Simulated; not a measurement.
Start of a relaxation of tetragonal WSi2 (1 1 0) on zinc-blende GaSb (1 1 1) (film strained to the substrate, started from cuts of the bulks and a machine-learned relaxation), prepared with a machine-learned potential:

```
CELL_PARAMETERS angstrom
      4.39298     0.00000     0.01131
      2.19649     3.80443     0.08207
     -1.76960     1.10857    24.11649
ATOMIC_POSITIONS crystal
  Ga 0.84091 0.13481 0.04905
  Ga 0.23038 0.42475 0.20452
  Ga 0.64609 0.70904 0.35334
  Ga 0.14799 0.84390 0.50132
  Sb 0.19852 0.45266 0.09292
  Sb 0.58584 0.74292 0.24188
  Sb 0.00537 0.02157 0.39154
  Sb 0.50910 0.15522 0.54324
  Si 0.94403 0.38274 0.64791
  Si 0.27882 0.71592 0.64844
  Si 0.00978 0.83438 0.75501
  Si 0.34225 0.16802 0.75468
  Si 0.06976 0.27964 0.84677
  Si 0.40217 0.61328 0.84654
  Si 0.13063 0.73794 0.95449
  Si 0.47099 0.06515 0.95658
  W  0.61892 0.04363 0.66033
  W  0.67192 0.50399 0.74777
  W  0.73909 0.94466 0.85434
  W  0.79040 0.40851 0.93994
```

Computed with PBE (plane waves to 420 eV, PAW). Spin–orbit coupling is left out; the runs are not spin-polarised. Its k-point mesh 8×8×1, Fermi–Dirac width 0.05 eV.

Held fixed: cell quantities a, b, gamma; free forces relaxed under 0.04 eV/Å.

Question: What does it relax into, and how much energy is released?

Answer: The energy falls by 1.113 eV, and the end has space group P1.

```
CELL_PARAMETERS angstrom
      4.39240    -0.00220     0.07254
      2.19505     3.79903     0.23275
     -1.43453     1.86325    24.40112
ATOMIC_POSITIONS crystal
  Ga 0.85245 0.24739 0.04919
  Ga 0.29126 0.44900 0.20606
  Ga 0.72041 0.66080 0.35425
  Ga 0.15125 0.87283 0.50171
  Sb 0.21747 0.54128 0.09647
  Sb 0.64879 0.75142 0.24387
  Sb 0.07798 0.96342 0.39174
  Sb 0.51089 0.17222 0.54403
  Si 0.91518 0.41496 0.65622
  Si 0.25902 0.74238 0.65726
  Si 0.98161 0.83369 0.75224
  Si 0.31603 0.16670 0.75187
  Si 0.04480 0.25388 0.84888
  Si 0.37851 0.58725 0.84844
  Si 0.10095 0.67782 0.94452
  Si 0.44751 0.00373 0.94577
  W  0.58810 0.07719 0.65867
  W  0.64933 0.49975 0.75254
  W  0.71011 0.92229 0.84667
  W  0.77131 0.34473 0.94021
```
